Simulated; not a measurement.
The parent structure is BAsO₄ (space group I-4, No. 82; a = 4.5107 Å, c = 6.7987 Å).

One thing is altered: a hydrostatic pressure of 7.5 GPa.

Levels (PAW): PBEsol (420 eV, no spin-orbit coupling); PBEsol+SOC (420 eV, spin-orbit coupling included).

The geometry is relaxed with PBEsol.

| Property | Value |
|---|---|
| PBEsol smallest direct gap | 5.01 eV |
| PBEsol electron mass | 0.55 mₑ along c, 0.64 mₑ across (at Γ) |
| PBEsol gap character | indirect, S → Γ |
| PBEsol band gap | 4.69 eV |

What does PBEsol+SOC give at this geometry for the smallest direct gap, electron mass, gap character and band gap?

The smallest direct gap is still 5.01 eV; the electron mass is still 0.55 mₑ along c, 0.64 mₑ across (at Γ); the gap character changes from indirect, S → Γ to indirect, S₀ → Γ; the band gap remains 4.69 eV.

Single points use the geometry relaxed with PBEsol. The spin-orbit shifts are approximate. Load acts through the strain it causes; cell and atoms are relaxed under it. Effective masses come from finite differences of ±0.01 Å⁻¹. No phonon test of stability was made. No other phases were tried under pressure.
